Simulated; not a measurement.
Consider a 32-atom cell of (Ga,Zn)(N,O) started in the wurtzite structure, site fractions Ga 0.625, Zn 0.375, N 0.625, O 0.375, short-range order +0.02 in the first shell of the mixed sites (0 is random, a negative value favours unlike neighbours; it counts cations and anions each among themselves, and Zn–O bonds are fewer here than at random), space group P1 at the end. Its start:

```yaml
crystal:
  lattice:
    - [6.54551, -0.00004, -0.00499]
    - [-3.27279, 5.67077, 0.00218]
    - [-0.00810, -0.00059, 10.57032]
  atoms:
    - { symbol: Ga, position: [0.17269, 0.33721, 0.00554] }
    - { symbol: Zn, position: [0.18108, 0.33918, 0.49126] }
    - { symbol: Zn, position: [0.15577, 0.82375, 0.00897] }
    - { symbol: Zn, position: [0.16685, 0.83382, 0.48923] }
    - { symbol: Ga, position: [0.66970, 0.34805, 0.00952] }
    - { symbol: Ga, position: [0.66032, 0.33858, 0.46426] }
    - { symbol: Ga, position: [0.66593, 0.81522, 0.00940] }
    - { symbol: Zn, position: [0.66084, 0.82657, 0.47225] }
    - { symbol: Ga, position: [0.32572, 0.16095, 0.24657] }
    - { symbol: Ga, position: [0.32186, 0.15916, 0.74435] }
    - { symbol: Zn, position: [0.32768, 0.66727, 0.25934] }
    - { symbol: Ga, position: [0.32216, 0.66132, 0.73361] }
    - { symbol: Zn, position: [0.83544, 0.16551, 0.23644] }
    - { symbol: Ga, position: [0.84381, 0.17234, 0.74467] }
    - { symbol: Ga, position: [0.83956, 0.67422, 0.24762] }
    - { symbol: Ga, position: [0.84681, 0.67358, 0.75744] }
    - { symbol: N, position: [0.17148, 0.32890, 0.17843] }
    - { symbol: N, position: [0.16446, 0.32872, 0.70480] }
    - { symbol: N, position: [0.16306, 0.83791, 0.18947] }
    - { symbol: N, position: [0.16669, 0.83535, 0.70305] }
    - { symbol: N, position: [0.66151, 0.33656, 0.18592] }
    - { symbol: O, position: [0.66745, 0.33042, 0.71510] }
    - { symbol: N, position: [0.66831, 0.82819, 0.18418] }
    - { symbol: O, position: [0.67055, 0.83942, 0.71820] }
    - { symbol: N, position: [0.33916, 0.16829, 0.43256] }
    - { symbol: O, position: [0.34480, 0.18507, 0.93155] }
    - { symbol: N, position: [0.33265, 0.66709, 0.45410] }
    - { symbol: O, position: [0.34192, 0.65503, 0.92862] }
    - { symbol: O, position: [0.82748, 0.17470, 0.45869] }
    - { symbol: O, position: [0.83314, 0.16955, 0.93429] }
    - { symbol: N, position: [0.83115, 0.66054, 0.43405] }
    - { symbol: N, position: [0.82000, 0.65752, 0.93454] }
```

The numbers are results of PBE (plane waves to 420 eV, PAW), not measurements. Scalar-relativistic, without spin–orbit coupling; PBE gaps are too small against experiment. Its k-point mesh 4×4×2, Fermi–Dirac width 0.01 eV.

**Question.** Predict the alloy's volume, bond lengths and gap.

**Answer.** 
```
Property                                                                                                                                                                                                                  Result
----------------------------------------------  --------------------------------------------------------------------------------------------------------------------------------------------------------------------------------
volume per atom                                                                                                                                                                                                         12.29 Å³
Ga–N bonds                                                                                                                                                                          1.926 Å on average, from 1.845 to 2.017 (22)
N–Zn bonds                                                                                                                                                                          2.013 Å on average, from 1.878 to 2.237 (18)
Ga–O bonds                                                                                                                                                                          2.014 Å on average, from 1.889 to 2.164 (17)
O–Zn bonds                                                                                                                                                                           2.134 Å on average, from 2.012 to 2.227 (5)
check of the structure type                     not passed: over a tenth of the atoms count other neighbours than the ideal type within 1.2 times their shortest bond (scaled by covalent radii), so no mixing enthalpy is given
PBE gap over the mesh and listed points off it                                                                                                                                                                           0.06 eV, not an ordinary gap: PBE inverts the bands at Γ, where a spread-out conduction-type state is filled and a mostly N valence-type state above it is empty; a denser mesh may close it
```
